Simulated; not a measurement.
**Element substitutions in Ta4N5**

Base system: Ta4N5 (space group I4/m, No. 87; a cell from a computed database, its experimental status unchecked).

```xyz
9
Lattice="-3.4118 3.4118 2.1283 3.4118 -3.4118 2.1283 3.4118 3.4118 -2.1283" Properties=species:S:1:pos:R:3 pbc="T T T"
Ta     4.1272     1.4709     0.0000
Ta    -0.7153     1.9409     2.1283
Ta     1.4709     2.6965     0.0000
Ta     1.9409     0.7153     2.1283
N      0.0000     0.0000     2.1283
N      2.0887     0.6261     0.0000
N      1.3231     2.7857     2.1283
N      0.6261     4.7349     0.0000
N      2.7857    -1.3231     2.1283
```

Each row replaces one element on all its sites; cell and atoms are relaxed.

Calculations: PBEsol, PAW, 420 eV (no SOC).

| variant | volume per atom | c/a ratio |
|---|---|---|
| base | 11.01 Å³ | 0.624 |
| Ta → W | 10.54 Å³ | 0.615 |
| Ta → Cd | 14.96 Å³ | 0.510 |
| Ta → Ga | 11.40 Å³ | 0.433 |

The magnetic state is the one reached from the starting moments; the real material's order can differ, and small cells can't hold many antiferromagnetic ones. Whether these cells are dynamically stable was not tested. As relaxed here, W4N5, Cd4N5 and Ga4N5 are hypothetical phases, not in the database extracts checked. Spin-polarised in the final run: Cd4N5 and Ga4N5; the other runs are not. An odd electron count without spin: W4N5 and Ta4N5. Cd4N5 and Ga4N5 changed shape or symmetry markedly on relaxing and may have left the parent's structure type.
